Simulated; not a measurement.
Start from HfO2 in the fluorite structure (space group Fm-3m, No. 225).

```yaml
crystal:
  lattice:
    - [0.00000, 2.52190, 2.52190]
    - [2.52190, 0.00000, 2.52190]
    - [2.52190, 2.52190, 0.00000]
  atoms:
    - { symbol: Hf, position: [0.00000, 0.00000, 0.00000] }
    - { symbol: O, position: [0.25000, 0.25000, 0.25000] }
    - { symbol: O, position: [0.75000, 0.75000, 0.75000] }
```

Levels (PAW): PBEsol (420 eV, without spin-orbit coupling); PBEsol+SOC (420 eV, spin-orbit coupling included).

The geometry is relaxed with PBEsol.

| Quantity | Value |
|---|---|
| PBEsol band gap | 3.69 eV |
| PBEsol pressure | 0.0 kbar |
| PBEsol electron mass | 1.1 mₑ along k, 0.70 mₑ across (at X) |

**Question.** How does going to PBEsol+SOC change the band gap, pressure and electron mass?

**Answer.** The band gap stays 3.69 eV; the pressure goes from zero to -2.5 kbar; the electron mass changes from 1.1 mₑ along k, 0.70 mₑ across (at X) to 1.1 mₑ along k, 0.71 mₑ across (at X).

Single points use the geometry relaxed with PBEsol. Differences between runs with and without spin-orbit coupling are approximate. With Hf present, leaving out spin-orbit coupling can change the band edges. Effective masses come from finite differences of ±0.01 Å⁻¹. Along k means along the line from Γ to the band edge. No phonon test of stability was made. This is not the structure that HfO2 has at room temperature and ambient pressure.
